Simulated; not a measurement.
## GaAs under load (space group Imm2): band-edge transport data

Consider the following.

```xyz
2
Lattice="-0.0150 2.8150 2.8421 2.8150 -0.0150 2.8421 2.7999 2.7999 0.0000" Properties=species:S:1:pos:R:3 pbc="T T T"
Ga     0.0000     0.0000    -0.0042
As     1.4000     1.4000     1.4253
```

Calculation: r2SCAN with spin-orbit coupling, rigid bands (plane waves, PAW). Condition of this run: uniaxial stress along [110] of 1.2 GPa (compression positive) (the target of the relaxation). Geometry: cell and atoms relaxed with PBEsol, then loaded as said.

- band gap = 0.90 eV
- electron conductivity mass (300 K, dilute) = 0.061 (x), 0.061 (y), 0.062 (z) mₑ
- hole conductivity mass (300 K, dilute) = 0.28 (x), 0.28 (y), 0.42 (z) mₑ (along the cubic axes; the conductivity tensor also has a large xy term, so in the xy plane holes are much lighter along the stress axis [110] than perpendicular to it)
- effective density of states N_c (300 K) = 3.6e17 cm⁻³
- effective density of states N_v (300 K) = 5.2e18 cm⁻³
- density-of-states mass, electrons = 0.059 mₑ
- density-of-states mass, holes = 0.35 mₑ
- Seebeck coefficient, n-type 1e19 cm⁻³, 300 K = -60 μV/K
- Seebeck coefficient, p-type 1e19 cm⁻³, 300 K = 224 μV/K

Rigid bands; masses and Seebeck coefficients take one relaxation time τ for all states and one kind of carrier; polarons and phonon drag are left out. Geometry: cell and atoms relaxed with PBEsol.
